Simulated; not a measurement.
Structures of equal composition on the (100) surface of rock-salt TaC: Mo on all Ta sites of the second plane; Mo on all Ta sites of the top plane. The slabs share one bottom face, and each structure is named by its start. These are constructed structures in small cells; real faces may alloy, dewet or reconstruct in larger ones, and not all known structures of the face are among them. Slabs of about 14 Å with all that they carry, Fermi-Dirac smearing of 0.1 eV. Bottom of the slabs: a bare face, its two planes held. Relaxed from the named starts with such symmetry as they have, on meshes of like density; energies extrapolated to zero smearing; no spin-orbit coupling, no U. Spin-polarised runs, if any, are marked in brackets, and their order is one that fits the cell; the others ran without spin.

Host crystal: rock-salt TaC, a metal or without a clear band gap (PBE).

All values below come from PBE (plane waves to 420 eV, PAW).

Problem. Rank these by energy per 1x1 cell (lowest first), as PBE gives it.

Solution. Mo on all Ta sites of the second plane (0.000 eV), Mo on all Ta sites of the top plane (0.117 eV)
